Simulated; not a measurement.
Effective masses and thermopower of BP (I-4m2)

Consider the following.

```
CELL_PARAMETERS angstrom
      0.00000     2.31024     2.23654
      2.31024     0.00000     2.23654
      2.31024     2.31024     0.00000
ATOMIC_POSITIONS crystal
  B  0.00000 0.00000 0.00000
  P  0.25000 0.25000 0.25000
```

The numbers are results of PBE with spin-orbit coupling, rigid bands (plane waves, PAW), not measurements. Condition of this run: biaxial stress in (001) of -8 GPa (compression positive) (the target of the relaxation). Geometry: cell and atoms relaxed with PBEsol, then loaded as said.

The band gap is 0.79 eV, the electron conductivity mass (300 K, dilute) comes out as 0.24 (x), 0.24 (y), 1.23 (z) mₑ and the hole conductivity mass (300 K, dilute) comes out as 0.29 (x), 0.29 (y), 0.45 (z) mₑ. The effective density of states N_c (300 K) is 1.3e19 cm⁻³, the effective density of states N_v (300 K) is 4.5e18 cm⁻³ and the density-of-states mass, electrons is 0.65 mₑ. The density-of-states mass, holes is 0.32 mₑ and the Seebeck coefficient, n-type 1e19 cm⁻³, 300 K is -240 μV/K. The Seebeck coefficient, p-type 1e19 cm⁻³, 300 K is 177 μV/K.

Rigid bands; masses and Seebeck coefficients take one relaxation time τ for all states and one kind of carrier; polarons and phonon drag are left out. Geometry: cell and atoms relaxed with PBEsol.
